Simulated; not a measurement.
**CuCl in the wurtzite structure (space group P6_3mc, No. 186)**

```xyz
4
Lattice="3.7164 0.0000 0.0000 -1.8582 3.2185 0.0000 0.0000 0.0000 6.1840" Properties=species:S:1:pos:R:3 pbc="T T T"
Cu     1.8582     1.0728     5.3879
Cu     0.0000     2.1456     2.2959
Cl     1.8582     1.0728     3.1151
Cl     0.0000     2.1456     0.0231
```

Calculations: PBEsol/PAW, no spin-orbit coupling. Settings: 10×10×6 k-points, 0.05 eV Fermi–Dirac smearing.

The volume per atom comes out as 18.49 Å³. The density comes out as 4.45 g/cm³, the band gap is 0.60 eV, direct at Γ and the electron mass comes out as 0.19 mₑ along c, 0.22 mₑ across. The lowest conduction-band minima above the VBM is Γ 0.60 eV and the total energy is -3825.157 eV/atom (σ→0; compares only within this code and set-up).

Effective masses come from finite differences of ±0.01 Å⁻¹. No phonon test of stability was made. No Hubbard U is applied. The final runs are not spin-polarised. This is not the structure that CuCl has at room temperature and ambient pressure.
